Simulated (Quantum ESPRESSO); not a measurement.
## Worked example: self-consistent single point of CuGe₂P₃ (P3m1, 6 atoms in the cell) in Quantum ESPRESSO

Level of theory: LDA (PZ), PSlibrary PAW (LDA) pseudopotentials (plane waves; Quantum ESPRESSO).

Input as run:

```fortran
&control
  calculation = 'scf'
  prefix = 'cuge2p3'
  outdir = './tmp/'
  pseudo_dir = './'
  tprnfor = .true.
  tstress = .true.
/
&system
  ibrav = 0
  nat = 6
  ntyp = 3
  ecutwfc = 55
  ecutrho = 330
  occupations = 'smearing'
  smearing = 'methfessel-paxton'
  degauss = 0.0099958
/
&electrons
  conv_thr = 1.0e-11
  mixing_beta = 0.3
/
ATOMIC_SPECIES
Cu    63.5460  Cu.pz-dn-kjpaw_psl.1.0.0.UPF
Ge    72.6300  Ge.pz-n-kjpaw_psl.1.0.0.UPF
P     30.9738  P.pz-n-kjpaw_psl.1.0.0.UPF
ATOMIC_POSITIONS alat
Cu    0.0000000000    0.0000000000    2.3645552482
Ge    0.5000000000    0.2886751346    0.7885871975
Ge    0.0000000000    0.5773502692    1.6718482870
P     0.0000000000    0.0000000000    0.5475113744
P     0.5000000000    0.2886751346    1.4147763400
P     0.0000000000    0.5773502692    2.2603029833
K_POINTS automatic
8 8 3  0 0 0
CELL_PARAMETERS bohr
   7.2998042892     0.0000000000     0.0000000000
  -3.6499021446     6.3218159571     0.0000000000
   0.0000000000     0.0000000000    17.6121529952
```

The program printed (abridged):

```
     file Cu.pz-dn-kjpaw_psl.1.0.0.UPF: wavefunction(s)  4S 3D renormalized
     file P.pz-n-kjpaw_psl.1.0.0.UPF: wavefunction(s)  3S 3P renormalized
     Message from routine setup:
     using ibrav=0 with symmetry is DISCOURAGED, use correct ibrav instead
     G-vector sticks info
     --------------------
     sticks:   dense  smooth     PW     G-vecs:    dense   smooth      PW
     Sum        1213     805    241                82277    44699    6969

     bravais-lattice index     =            0
     lattice parameter (alat)  =       7.2998  a.u.
     unit-cell volume          =     812.7660 (a.u.)^3
     number of atoms/cell      =            6
     number of atomic types    =            3
     number of electrons       =        34.00
     number of Kohn-Sham states=           21
     kinetic-energy cutoff     =      55.0000  Ry
     charge density cutoff     =     330.0000  Ry
     scf convergence threshold =      1.0E-11
     mixing beta               =       0.3000
     number of iterations used =            8  plain     mixing
     Exchange-correlation= SLA  PZ   NOGX NOGC
                           (   1   1   0   0   0   0   0)

     crystal axes: (cart. coord. in units of alat)
               a(1) = (   1.000000   0.000000   0.000000 )
               a(2) = (  -0.500000   0.866025   0.000000 )
               a(3) = (   0.000000   0.000000   2.412688 )

     reciprocal axes: (cart. coord. in units 2 pi/alat)
               b(1) = (  1.000000  0.577350 -0.000000 )
               b(2) = (  0.000000  1.154701  0.000000 )
               b(3) = (  0.000000 -0.000000  0.414475 )

     ./Cu.pz-dn-kjpaw_psl.1.0.0.UPF
     Pseudo is Projector augmented-wave + core cor, Zval = 11.0
     Shape of augmentation charge: PSQ
     Using radial grid of 1199 points,  6 beta functions with:
     Q(r) pseudized with 0 coefficients

     ./Ge.pz-n-kjpaw_psl.1.0.0.UPF
     Pseudo is Projector augmented-wave + core cor, Zval =  4.0
     Shape of augmentation charge: PSQ
     Using radial grid of 1207 points,  4 beta functions with:
     Q(r) pseudized with 0 coefficients

     ./P.pz-n-kjpaw_psl.1.0.0.UPF
     Pseudo is Projector augmented-wave + core cor, Zval =  5.0
     Shape of augmentation charge: PSQ
     Using radial grid of 1147 points,  6 beta functions with:
     Q(r) pseudized with 0 coefficients

     atomic species   valence    mass     pseudopotential
     Cu               11.00    63.54600     Cu( 1.00)
     Ge                4.00    72.63000     Ge( 1.00)
     P                 5.00    30.97380     P ( 1.00)

      6 Sym. Ops. (no inversion) found

   Cartesian axes

     site n.     atom                  positions (alat units)
         1        Cu     tau(   1) = (   0.0000000   0.0000000   2.3645552  )
         2        Ge     tau(   2) = (   0.5000000   0.2886751   0.7885872  )
         3        Ge     tau(   3) = (   0.0000000   0.5773503   1.6718483  )
         4        P      tau(   4) = (   0.0000000   0.0000000   0.5475114  )
         5        P      tau(   5) = (   0.5000000   0.2886751   1.4147763  )
         6        P      tau(   6) = (   0.0000000   0.5773503   2.2603030  )

     number of k points=    25  Methfessel-Paxton smearing, width (Ry)=  0.0100
                       cart. coord. in units 2pi/alat
        k(    1) = (   0.0000000   0.0000000   0.0000000), wk =   0.0104167
        k(    2) = (   0.0000000   0.0000000   0.1381585), wk =   0.0208333
        k(    3) = (   0.0000000   0.1443376   0.0000000), wk =   0.0625000
   [... 22 lines left out ...]

     Dense  grid:    82277 G-vectors     FFT dimensions: (  45,  45, 108)

     Smooth grid:    44699 G-vectors     FFT dimensions: (  36,  36,  90)

     Initial potential from superposition of free atoms

     starting charge      33.9982, renormalised to      34.0000

     Self-consistent Calculation

     iteration #  1     ecut=    55.00 Ry     beta= 0.30
     Davidson diagonalization with overlap
     ethr =  1.00E-02,  avg # of iterations =  3.4

     total energy              =    -683.98172835 Ry
     estimated scf accuracy    <       0.37699500 Ry

     iteration #  2     ecut=    55.00 Ry     beta= 0.30
     Davidson diagonalization with overlap
     ethr =  1.11E-03,  avg # of iterations =  3.0

     total energy              =    -683.97031919 Ry
     estimated scf accuracy    <       1.18408175 Ry

     iteration #  3     ecut=    55.00 Ry     beta= 0.30
     Davidson diagonalization with overlap
     ethr =  1.11E-03,  avg # of iterations =  2.0

     total energy              =    -684.09232380 Ry
     estimated scf accuracy    <       0.09227750 Ry

   [... 13 blocks of this kind left out ...]

     iteration # 17     ecut=    55.00 Ry     beta= 0.30
     Davidson diagonalization with overlap
     ethr =  1.92E-13,  avg # of iterations =  2.3

     total energy              =    -684.09374013 Ry
     estimated scf accuracy    <          1.1E-11 Ry

     iteration # 18     ecut=    55.00 Ry     beta= 0.30
     Davidson diagonalization with overlap
     ethr =  1.00E-13,  avg # of iterations =  1.1

     End of self-consistent calculation

          k = 0.0000 0.0000 0.0000 (  5627 PWs)   bands (ev):

    -7.3613  -6.4130  -4.7217  -0.8715   0.4642   2.5044   2.5044   3.0476
     3.4171   3.4171   4.1170   4.1170   4.6160   4.6160   5.7229   5.9866
     6.5881   7.5535   7.5535   8.4498   8.4498

          k = 0.0000 0.0000 0.1382 (  5616 PWs)   bands (ev):

    -7.3020  -6.5737  -4.4668  -1.5340   1.2835   2.5057   2.5057   3.1375
     3.4178   3.4178   4.0858   4.0858   4.6636   4.6636   4.7709   6.0210
     6.8081   7.3732   7.3732   8.7976   8.7976

   [... 23 blocks of this kind left out ...]

     the Fermi energy is     6.7430 ev

!    total energy              =    -684.09374013 Ry
     estimated scf accuracy    <          1.7E-12 Ry
     smearing contrib. (-TS)   =      -0.00011718 Ry
     internal energy E=F+TS    =    -684.09362296 Ry

     The total energy is F=E-TS. E is the sum of the following terms:
     one-electron contribution =     -87.61370044 Ry
     hartree contribution      =      69.78887800 Ry
     xc contribution           =     -70.08142960 Ry
     ewald contribution        =     -98.00216091 Ry
     one-center paw contrib.   =    -498.18521001 Ry

     convergence has been achieved in  18 iterations

     Forces acting on atoms (cartesian axes, Ry/au):

     atom    1 type  1   force =     0.00000000   -0.00000000    0.00677983
     atom    2 type  2   force =     0.00000000    0.00000000    0.00168946
     atom    3 type  2   force =     0.00000000   -0.00000000   -0.00199431
     atom    4 type  3   force =     0.00000000    0.00000000   -0.00864304
     atom    5 type  3   force =     0.00000000    0.00000000   -0.00073956
     atom    6 type  3   force =     0.00000000    0.00000000    0.00290763

     Total force =     0.011683     Total SCF correction =     0.000003

          total   stress  (Ry/bohr**3)                   (kbar)     P=      -45.26
  -0.00031978   0.00000000   0.00000000          -47.04        0.00        0.00
   0.00000000  -0.00031978   0.00000000            0.00      -47.04        0.00
   0.00000000   0.00000000  -0.00028344            0.00        0.00      -41.70

   JOB DONE.
```

The run converged in 18 iterations.

The starting cell comes from a database of computed structures (which also holds hypothetical and non-ambient phases and stackings), without a prior relaxation at this level. Spin polarisation is off. With a pressure of about -5 GPa the cell is away from its equilibrium volume at this level. The run gives no clean gap (levels at the Fermi energy touch, overlap or are partly filled at this smearing), which alone does not show that the compound is a metal.

Cost on one core of a shared machine: roughly 2 min.
